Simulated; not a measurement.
## (GaSb)13/(InSb)5 zinc blende (110) superlattice on InSb (the substrate's cell is 0.3 % off cubic on its mesh, so the two in-plane strains differ)

A (110) superlattice of 13 layers of GaSb and 5 of InSb (both in the zinc blende type), in-plane lattice that of InSb; the cell holds Ga13Sb18In5; the substrate's cell, relaxed on its own mesh, departs from cubic by 0.3 %.

Level of theory: PBE (plane waves to 420 eV, PAW). Spin–orbit coupling is left out; with elements this heavy it can move edges by tenths of an eV. Its k-point mesh 7×5×1, Fermi–Dirac width 0.01 eV.

period: 39.46 Å
in-plane lattice vector: 4.696 Å
strain of bulk GaSb held on this lattice, in plane and along the normal: +6.87 and +6.59 %, then -3.07 %
PBE gap of the superlattice over the mesh and listed points off it: closed, bands overlapping by 0.3 eV

```
CELL_PARAMETERS angstrom
      4.69647     0.00000     0.00000
      0.00000     6.62475     0.00000
      0.00000     0.00000    39.46309
ATOMIC_POSITIONS crystal
  Ga 0.00000 0.00310 0.99888
  Sb 0.50000 0.23546 0.99931
  Ga 0.50000 0.49984 0.05254
  Sb 0.00000 0.73851 0.05216
  Ga 0.00000 0.99993 0.10628
  Sb 0.50000 0.23996 0.10654
  Ga 0.50000 0.50029 0.16062
  Sb 0.00000 0.74004 0.16045
  Ga 0.00000 0.00065 0.21459
  Sb 0.50000 0.24019 0.21468
  Ga 0.50000 0.50091 0.26874
  Sb 0.00000 0.74033 0.26870
  Ga 0.00000 0.00097 0.32280
  Sb 0.50000 0.24033 0.32280
  Ga 0.50000 0.50091 0.37686
  Sb 0.00000 0.74033 0.37690
  Ga 0.00000 0.00065 0.43101
  Sb 0.50000 0.24019 0.43092
  Ga 0.50000 0.50029 0.48498
  Sb 0.00000 0.74004 0.48515
  Ga 0.00000 0.99993 0.53932
  Sb 0.50000 0.23996 0.53906
  Ga 0.50000 0.49984 0.59306
  Sb 0.00000 0.73851 0.59344
  Ga 0.00000 0.00310 0.64672
  Sb 0.50000 0.23546 0.64629
  In 0.50000 0.50979 0.70328
  Sb 0.00000 0.76540 0.70291
  In 0.00000 0.01283 0.76307
  Sb 0.50000 0.26375 0.76339
  In 0.50000 0.51347 0.82280
  Sb 0.00000 0.76331 0.82280
  In 0.00000 0.01283 0.88252
  Sb 0.50000 0.26375 0.88221
  In 0.50000 0.50979 0.94232
  Sb 0.00000 0.76540 0.94269
```
